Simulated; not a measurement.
Start from KTaO₃ in the cubic perovskite structure (space group Pm-3m, No. 221; a = 3.990 Å). Axes: x, y, z lie along the cube axes.

Computed with r2SCAN (PAW; 500 eV plane waves; spin-orbit coupling left out).

For the base:

```
Property               Value
-------------------  -------
Band gap             2.63 eV
Smallest direct gap  3.27 eV
```

Now apply this change: the symmetric strain tensor [0.0081 0.0016 0.0022; 0.0016 -0.0121 -0.0123; 0.0022 -0.0123 -0.0021]; the atoms keep their fractional positions, since each sits on an inversion centre, where symmetry makes the force zero. Polar shifts of the atoms were not tried.

### Question
What happens to the band gap?

### Answer
The band gap shrinks by 0.06 eV to 2.57 eV.

### Question
What does the calculation give for the smallest direct gap after the change?

### Answer
The smallest direct gap falls by 0.10 eV (3.27 eV → 3.17 eV).

### Question
Predict the new energy relative to the base.

### Answer
The energy goes up by 6.3 meV/atom.

With Ta present, leaving out spin-orbit coupling can change the band edges. No phonon test of stability was made.
